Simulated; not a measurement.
```yaml
crystal:
  lattice:
    - [0.00000, 0.00000, -6.01977]
    - [0.00000, 6.66062, 0.00000]
    - [6.66062, 0.00000, 0.00000]
  atoms:
    - { symbol: Hf, position: [0.00000, 0.00000, 0.00000] }
    - { symbol: Hf, position: [0.50000, 0.50000, 0.50000] }
    - { symbol: Zr, position: [0.75000, 0.50000, 0.00000] }
    - { symbol: Zr, position: [0.25000, 0.00000, 0.50000] }
    - { symbol: Si, position: [0.75000, 0.00000, 0.50000] }
    - { symbol: Si, position: [0.25000, 0.50000, 0.00000] }
    - { symbol: Si, position: [0.50000, 0.00000, 0.00000] }
    - { symbol: Si, position: [0.00000, 0.50000, 0.50000] }
    - { symbol: O, position: [0.18130, 0.31648, 0.50000] }
    - { symbol: O, position: [0.68130, 0.81648, 0.00000] }
    - { symbol: O, position: [0.93013, 0.00000, 0.68449] }
    - { symbol: O, position: [0.43013, 0.50000, 0.18449] }
    - { symbol: O, position: [0.68130, 0.18352, 0.00000] }
    - { symbol: O, position: [0.18130, 0.68352, 0.50000] }
    - { symbol: O, position: [0.93013, 0.00000, 0.31551] }
    - { symbol: O, position: [0.43013, 0.50000, 0.81551] }
    - { symbol: O, position: [0.56987, 0.18449, 0.50000] }
    - { symbol: O, position: [0.06987, 0.68449, 0.00000] }
    - { symbol: O, position: [0.31870, 0.00000, 0.18352] }
    - { symbol: O, position: [0.81870, 0.50000, 0.68352] }
    - { symbol: O, position: [0.56987, 0.81551, 0.50000] }
    - { symbol: O, position: [0.06987, 0.31551, 0.00000] }
    - { symbol: O, position: [0.81870, 0.50000, 0.31648] }
    - { symbol: O, position: [0.31870, 0.00000, 0.81648] }
```

The mixing enthalpy is taken against the end members in the zircon type (which need not be the stable form of every end member), relaxed in the same cell and mesh.

Levels used, each named beside its values: PBE (plane waves to 420 eV, PAW); PBE with spin-orbit coupling (plane waves to 420 eV, PAW); HSE06 (plane waves to 420 eV, PAW). Geometries and values that name no level are of the first. Values not marked SOC have no spin–orbit coupling; PBE gaps are too small against experiment. Its k-point mesh 4×4×4, Fermi–Dirac width 0.01 eV. HSE06 ran on meshes of its own (3×3×3); its edges and gaps are taken over the mesh and over extra points off it, mostly where PBE has its edges.

Task: Work out the composition, order, volume and bond lengths of this alloy from the cell above, and give its mixing enthalpy and gap.

Result: A 24-atom cell of (Hf,Zr)SiO4 started in the zircon structure, site fractions Hf 0.500, Zr 0.500, short-range order -1.00 among the nearest mixed sites of the first mixed sublattice (0 is random, a negative value favours unlike neighbours), space group I-4m2 at the end, an ordered arrangement that its symmetry holds.
- volume per atom: 11.13 Å³
- Hf–O bonds (within 1.22 times the sum of covalent radii): 2.209 Å on average, from 2.143 to 2.275 (16)
- O–Zr bonds (within 1.22 times the sum of covalent radii): 2.216 Å on average, from 2.148 to 2.284 (16)
- O–Si bonds (within 1.22 times the sum of covalent radii): 1.639 Å on average, from 1.639 to 1.639 (16)
- shortest Hf–Si distance: 3.010 Å (no bond: the two cations are joined through shared oxygens)
- mixing enthalpy per site of the mixed sublattice: 1 meV
- departure of the mean lattice parameter from Vegard's line: under 0.15 %, inside the noise of the relaxations
- PBE gap over the mesh and listed points off it: 4.68 eV
- HSE06 gap over the 3×3×3 mesh and extra points off it: 6.44 eV
- PBE+SOC gap over the mesh and listed points off it: 4.68 eV
